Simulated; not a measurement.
KMgF3, response to strain

The reference is KMgF3 in the cubic perovskite structure (space group Pm-3m, No. 221).

```xyz
5
Lattice="4.0541 0.0000 0.0000 0.0000 4.0541 0.0000 0.0000 0.0000 4.0541" Properties=species:S:1:pos:R:3 pbc="T T T"
K      0.0000     0.0000     0.0000
Mg     2.0271     2.0271     2.0271
F      2.0271     0.0000     2.0271
F      0.0000     2.0271     2.0271
F      2.0271     2.0271     0.0000
```

Cartesian axes are those of the cell as printed.

Strains are applied to the cell and any free atomic positions relax.

All numbers come from DFT with PBE, PAW potentials and a 420 eV plane-wave cutoff, spin-orbit coupling left out.

Notes on the quantities. energy relative to the base: free energy F; pressure: mean of the normal stresses, compression positive.

```csv
case,band gap,smallest direct gap,energy relative to the base,pressure,volume per atom
base,6.96 eV,7.28 eV,0 meV/atom,0.01 GPa,13.33 Å³
tensor shear ε_xy = +2.00 %,6.94 eV,7.19 eV,+2.9 meV/atom,0.06 GPa,13.32 Å³
tensor shear ε_xy = +0.67 %,6.96 eV,7.25 eV,+0.3 meV/atom,0.01 GPa,13.33 Å³
tensor shear ε_xy = +0.33 %,6.96 eV,7.27 eV,+0.1 meV/atom,0.01 GPa,13.33 Å³
tensor shear ε_xy = +1.33 %,6.95 eV,7.22 eV,+1.3 meV/atom,0.03 GPa,13.32 Å³
tensor shear ε_xy = +1.67 %,6.94 eV,7.21 eV,+2.0 meV/atom,0.04 GPa,13.32 Å³
tensor shear ε_xy = +1.00 %,6.95 eV,7.24 eV,+0.7 meV/atom,0.02 GPa,13.33 Å³
```

No phonon test of stability was made.
